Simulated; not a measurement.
**BeI2 (Ibam, No. 72)**

All values below come from r²SCAN0 (plane waves, PAW).

Run with plane-wave cutoff 520 eV, 6×6×6 k mesh, Fermi–Dirac smearing 0.01 eV, scalar-relativistic PAW data made under PBE.

Cell: relaxed with PBEsol: a = 6.185 Å, b = 11.373 Å, c = 6.006 Å, α = 90.00°, β = 90.00°, γ = 90.00°.

```json
{
  "band_gap": "5.90 eV",
  "smallest_direct_gap_on_the_k_points_sampled": "6.11 eV"
}
```

Note: cell and atoms aren't relaxed at this level (largest force component 0.03 eV/Å, pressure 0.4 GPa); the cell has widely spaced layers and the level no dispersion term, so their spacing and the moduli can rest on weak binding.

Spin–orbit coupling is not included; with these elements it can move the gap by several tenths of an eV or more.

Static lattice: no zero-point or thermal effects.
